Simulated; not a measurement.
Start of a relaxation of Au-slab on Ti-slab (a run towards one local minimum of the spacing) (facing atoms over hollows or bridges; layers strained to one cell):

```xyz
8
Lattice="2.8792 0.0000 0.0000 -1.4396 2.4935 0.0000 0.0000 0.0000 34.2510" Properties=species:S:1:pos:R:3 pbc="T T T"
Ti     0.0000     1.6623     9.0000
Ti     1.4396     0.8312    11.3000
Ti     0.0000     1.6623    13.6000
Ti     1.4396     0.8312    15.9000
Au     0.0000     0.0000    18.1500
Au     0.0000     1.6623    20.5171
Au     1.4396     0.8312    22.8843
Au     0.0000     0.0000    25.2514
```

Calculation: PBE+D3(BJ) (plane waves to 420 eV, PAW). Spin–orbit coupling is left out; the runs are not spin-polarised. Its k-point mesh 18×18×1, Fermi–Dirac width 0.05 eV. A dipole correction is on.

Held fixed: the whole cell; x and y of atoms 7, 8 are held; free forces relaxed under 0.012 eV/Å.

**Question.** What does it relax into, and how much energy is released?

**Answer.** The energy falls by 0.076 eV, and the end has space group P3m1, which the start had and the run cannot lower; the largest move of an atom within the cell is 0.104 Å (Au8).

```xyz
8
Lattice="2.8792 0.0000 0.0000 -1.4396 2.4935 0.0000 0.0000 0.0000 34.2510" Properties=species:S:1:pos:R:3 pbc="T T T"
Ti     0.0000     1.6623     9.0771
Ti     1.4396     0.8312    11.2485
Ti     0.0000     1.6623    13.6240
Ti     1.4396     0.8312    15.8354
Au     0.0000     0.0000    18.0550
Au     0.0000     1.6623    20.4970
Au     1.4396     0.8312    22.9103
Au     0.0000     0.0000    25.3556
```
